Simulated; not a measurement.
Start of a relaxation of (BeSe)5/(ZnS)15 zinc blende (110) superlattice on BeSe:

```yaml
crystal:
  lattice:
    - [3.66152, 0.00000, 0.00000]
    - [0.00000, 5.17795, 0.00000]
    - [0.00000, 0.00000, 39.04852]
  atoms:
    - { symbol: Be, position: [0.00000, 0.00000, 0.00000] }
    - { symbol: Se, position: [0.50000, 0.25000, 0.00000] }
    - { symbol: Be, position: [0.50000, 0.50000, 0.04688] }
    - { symbol: Se, position: [0.00000, 0.75000, 0.04688] }
    - { symbol: Be, position: [0.00000, 0.00000, 0.09377] }
    - { symbol: Se, position: [0.50000, 0.25000, 0.09377] }
    - { symbol: Be, position: [0.50000, 0.50000, 0.14065] }
    - { symbol: Se, position: [0.00000, 0.75000, 0.14065] }
    - { symbol: Be, position: [0.00000, 0.00000, 0.18754] }
    - { symbol: Se, position: [0.50000, 0.25000, 0.18754] }
    - { symbol: Zn, position: [0.50000, 0.50000, 0.23650] }
    - { symbol: S, position: [0.00000, 0.75000, 0.23650] }
    - { symbol: Zn, position: [0.00000, 0.00000, 0.28754] }
    - { symbol: S, position: [0.50000, 0.25000, 0.28754] }
    - { symbol: Zn, position: [0.50000, 0.50000, 0.33858] }
    - { symbol: S, position: [0.00000, 0.75000, 0.33858] }
    - { symbol: Zn, position: [0.00000, 0.00000, 0.38961] }
    - { symbol: S, position: [0.50000, 0.25000, 0.38961] }
    - { symbol: Zn, position: [0.50000, 0.50000, 0.44065] }
    - { symbol: S, position: [0.00000, 0.75000, 0.44065] }
    - { symbol: Zn, position: [0.00000, 0.00000, 0.49169] }
    - { symbol: S, position: [0.50000, 0.25000, 0.49169] }
    - { symbol: Zn, position: [0.50000, 0.50000, 0.54273] }
    - { symbol: S, position: [0.00000, 0.75000, 0.54273] }
    - { symbol: Zn, position: [0.00000, 0.00000, 0.59377] }
    - { symbol: S, position: [0.50000, 0.25000, 0.59377] }
    - { symbol: Zn, position: [0.50000, 0.50000, 0.64481] }
    - { symbol: S, position: [0.00000, 0.75000, 0.64481] }
    - { symbol: Zn, position: [0.00000, 0.00000, 0.69585] }
    - { symbol: S, position: [0.50000, 0.25000, 0.69585] }
    - { symbol: Zn, position: [0.50000, 0.50000, 0.74688] }
    - { symbol: S, position: [0.00000, 0.75000, 0.74688] }
    - { symbol: Zn, position: [0.00000, 0.00000, 0.79792] }
    - { symbol: S, position: [0.50000, 0.25000, 0.79792] }
    - { symbol: Zn, position: [0.50000, 0.50000, 0.84896] }
    - { symbol: S, position: [0.00000, 0.75000, 0.84896] }
    - { symbol: Zn, position: [0.00000, 0.00000, 0.90000] }
    - { symbol: S, position: [0.50000, 0.25000, 0.90000] }
    - { symbol: Zn, position: [0.50000, 0.50000, 0.95104] }
    - { symbol: S, position: [0.00000, 0.75000, 0.95104] }
```

Method: PBE (plane waves to 420 eV, PAW). No spin–orbit coupling. Its k-point mesh 7×5×1, Fermi–Dirac width 0.01 eV.

Held fixed: cell quantities a, b, angles; free forces relaxed under 0.02 eV/Å.

Question: What does it relax into, and how much energy is released?

Answer: The energy falls by 0.875 eV, and the end has space group Pmm2, which the start had and the run cannot lower.

```yaml
crystal:
  lattice:
    - [3.66152, 0.00000, 0.00000]
    - [0.00000, 5.17795, 0.00000]
    - [0.00000, 0.00000, 39.12303]
  atoms:
    - { symbol: Be, position: [0.00000, 0.97274, 0.99942] }
    - { symbol: Se, position: [0.50000, 0.21746, 0.00150] }
    - { symbol: Be, position: [0.50000, 0.47139, 0.04737] }
    - { symbol: Se, position: [0.00000, 0.72015, 0.04662] }
    - { symbol: Be, position: [0.00000, 0.97031, 0.09377] }
    - { symbol: Se, position: [0.50000, 0.22008, 0.09377] }
    - { symbol: Be, position: [0.50000, 0.47139, 0.14017] }
    - { symbol: Se, position: [0.00000, 0.72015, 0.14091] }
    - { symbol: Be, position: [0.00000, 0.97274, 0.18812] }
    - { symbol: Se, position: [0.50000, 0.21746, 0.18604] }
    - { symbol: Zn, position: [0.50000, 0.49749, 0.23618] }
    - { symbol: S, position: [0.00000, 0.76944, 0.23446] }
    - { symbol: Zn, position: [0.00000, 0.00032, 0.28608] }
    - { symbol: S, position: [0.50000, 0.26915, 0.28734] }
    - { symbol: Zn, position: [0.50000, 0.50137, 0.33835] }
    - { symbol: S, position: [0.00000, 0.76994, 0.33762] }
    - { symbol: Zn, position: [0.00000, 0.00055, 0.38890] }
    - { symbol: S, position: [0.50000, 0.26911, 0.38929] }
    - { symbol: Zn, position: [0.50000, 0.50099, 0.44040] }
    - { symbol: S, position: [0.00000, 0.76952, 0.44018] }
    - { symbol: Zn, position: [0.00000, 0.00070, 0.49138] }
    - { symbol: S, position: [0.50000, 0.26924, 0.49149] }
    - { symbol: Zn, position: [0.50000, 0.50085, 0.54263] }
    - { symbol: S, position: [0.00000, 0.76938, 0.54259] }
    - { symbol: Zn, position: [0.00000, 0.00073, 0.59377] }
    - { symbol: S, position: [0.50000, 0.26927, 0.59377] }
    - { symbol: Zn, position: [0.50000, 0.50085, 0.64491] }
    - { symbol: S, position: [0.00000, 0.76938, 0.64495] }
    - { symbol: Zn, position: [0.00000, 0.00070, 0.69615] }
    - { symbol: S, position: [0.50000, 0.26924, 0.69605] }
    - { symbol: Zn, position: [0.50000, 0.50099, 0.74714] }
    - { symbol: S, position: [0.00000, 0.76952, 0.74735] }
    - { symbol: Zn, position: [0.00000, 0.00055, 0.79864] }
    - { symbol: S, position: [0.50000, 0.26911, 0.79824] }
    - { symbol: Zn, position: [0.50000, 0.50137, 0.84919] }
    - { symbol: S, position: [0.00000, 0.76994, 0.84992] }
    - { symbol: Zn, position: [0.00000, 0.00032, 0.90145] }
    - { symbol: S, position: [0.50000, 0.26915, 0.90020] }
    - { symbol: Zn, position: [0.50000, 0.49749, 0.95136] }
    - { symbol: S, position: [0.00000, 0.76944, 0.95308] }
```
